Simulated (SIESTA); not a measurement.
SIESTA run on Mg2Bi2Ca (P-3m1, 5 atoms in the cell): self-consistent single point.

Method of the run: SIESTA with LDA PW92, numerical atomic orbitals DZP, PseudoDojo LDA standard norm-conserving potentials (rewritten from UPF to PSML).

```yaml
crystal:
  lattice:
    - [4.73000, 0.00000, 0.00000]
    - [-2.36500, 4.09630, 0.00000]
    - [0.00000, 0.00000, 7.68000]
  atoms:
    - { symbol: Mg, position: [0.33333, 0.66667, 0.62990] }
    - { symbol: Mg, position: [0.66667, 0.33333, 0.37010] }
    - { symbol: Bi, position: [0.33333, 0.66667, 0.24220] }
    - { symbol: Bi, position: [0.66667, 0.33333, 0.75780] }
    - { symbol: Ca, position: [0.00000, 0.00000, 0.00000] }
```

Reference input (self-consistent single point, DFT, LDA PW92, numerical atomic orbitals DZP, PseudoDojo LDA standard norm-conserving potentials (rewritten from UPF to PSML)): XC.functional = LDA; XC.authors = PW92; potentials = PseudoDojo LDA standard; PAO.BasisSize = DZP; PAO.EnergyShift = 0.01 Ry; MeshCutoff = 300 Ry; kgrid.MonkhorstPack = 8 8 4; OccupationFunction = FD; ElectronicTemperature = 1578.21 K; MaxSCFIterations = 150; SCF.Mixer.Method = Broyden; SCF.Mixer.Weight = 0.1. This run's input differs from it in these lines:

```diff
@@ -30,3 +30,3 @@
 PAO.EnergyShift              0.01 Ry
-MeshCutoff                   300 Ry
+MeshCutoff                   120 Ry
 %block kgrid.MonkhorstPack
```

Log, with long lists cut:

```
        iscf     Eharris(eV)        E_KS(eV)     FreeEng(eV)     dDmax    Ef(eV) dHmax(eV)
   scf:    1    -8713.663561    -8719.744984    -8719.747179  1.707000 -3.283011  5.468811
   scf:    2    -8720.174675    -8719.971776    -8719.974331  0.020325 -3.274273  4.530188
   scf:    3    -8720.393745    -8720.264737    -8720.268964  0.069615 -3.249737  1.825873
   scf:    4    -8720.417282    -8720.358698    -8720.364555  0.058198 -3.248934  0.280282
   scf:    5    -8720.358718    -8720.358944    -8720.364994  0.005072 -3.251859  0.144189
   scf:    6    -8720.361604    -8720.360635    -8720.366422  0.004937 -3.267628  0.036419
   scf:    7    -8720.360618    -8720.360631    -8720.366410  0.000382 -3.267906  0.038255
   scf:    8    -8720.360697    -8720.360667    -8720.366452  0.000976 -3.267599  0.018785
   scf:    9    -8720.360680    -8720.360677    -8720.366468  0.000953 -3.267308  0.001042
   scf:   10    -8720.360677    -8720.360677    -8720.366468  0.000073 -3.267311  0.000961
SCF Convergence by DM+H criterion
max |DM_out - DM_in|         :     0.0000729941
max |H_out - H_in|      (eV) :     0.0009610667
SCF cycle converged after 10 iterations

Using DM_out to compute the final energy and forces

siesta: E_KS(eV) =            -8720.3607

siesta: E_KS - E_eggbox =     -8720.3607

siesta: Atomic forces (eV/Ang):
     1    0.000051   -0.000030   -0.095654
     2   -0.000051    0.000030    0.095654
     3    0.000022   -0.000013   -0.026816
     4   -0.000022    0.000013    0.026816
     5    0.000000    0.000000   -0.000000
   Tot   -0.000000    0.000000   -0.000000
   Max    0.095654
   Res    0.036274    sqrt( Sum f_i^2 / 3N )
   Max    0.095654    constrained

Stress tensor Voigt[x,y,z,yz,xz,xy] (kbar):      -12.01      -12.01      -12.95       -0.00        0.00       -0.00
   [... lines left out ...]
siesta: FreeEng =     -8720.366468
   [... lines left out ...]
siesta:    -0.007498   -0.000000    0.000000
siesta:    -0.000000   -0.007498   -0.000000
siesta:     0.000000   -0.000000   -0.008081

siesta: Cell volume =        148.803832 Ang**3

siesta: Pressure (static):
siesta:                Solid            Molecule  Units
siesta:           0.00008378          0.00008585  Ry/Bohr**3
siesta:           0.00769241          0.00788259  eV/Ang**3
siesta:          12.32459743         12.62930694  kBar
```

The run converged in 10 iterations. Against the reference run the free energy falls by 2.3 meV/atom, the pressure moves little (1.18 to 1.23 GPa), the largest force goes from 0.070 to 0.096 eV/Å and the gap on the mesh stays at 0.367 eV.

The starting cell comes from a database of published, mostly measured structures (it also holds non-ambient and calculated ones), without a prior relaxation at this level. Spin-orbit coupling is off. Values carry the incompleteness of an atom-centred basis. The basis of the alkali or alkaline-earth atoms may lack their empty d shell, which can raise the gap.
